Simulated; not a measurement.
System: interstitial Li in zinc-blende ZnSe (charge state +1). The step: a direct jump of one Li atom; the atom moves 2.48 Å along (0.25, 0.25, -0.25) of the unit cell; the moving atom starts with neighbours 3 Se at 2.49, Se at 2.52; 3 Zn at 2.94, 3 Zn at 2.95 Å and ends with 5 Se at 2.83, Se at 2.84; 3 Zn at 2.65, Zn at 2.66 Å. DFT values are from the program (plane-wave PAW, 420 eV unless said) in a cell of 64 host sites, spin-restricted, static, with no finite-size correction. The charge state is imposed; whether it is stable for some Fermi level was not computed. Sites that were not tried may lie lower. For the PBE band: the saddle point's order was not checked, and it lies on a symmetry element of the cell, where a band can be held.

```tsv
Level	Forward barrier (eV)	Cost of the band or of the saddle's single point
CHGNet universal potential (has no charge state), its own band	0.32	-
PBE, one k-point at (0.250, 0.250, 0.250), band relaxed	0.42	about 30 core-minutes (a rough figure)
PBE, a 2×2×2 k-point mesh shifted by half a step, same geometries	0.41	about 10 core-minutes (a rough figure)
r2SCAN at 500 eV, one k-point at (0.250, 0.250, 0.250), same geometries	(withheld)	around 6 core-minutes (rough)
```

**Question.** Fill in the missing entries.

**Answer.** 
- r2SCAN at 500 eV, one k-point at (0.250, 0.250, 0.250), same geometries, Forward barrier (eV): 0.46

The program is a code for electronic structure.
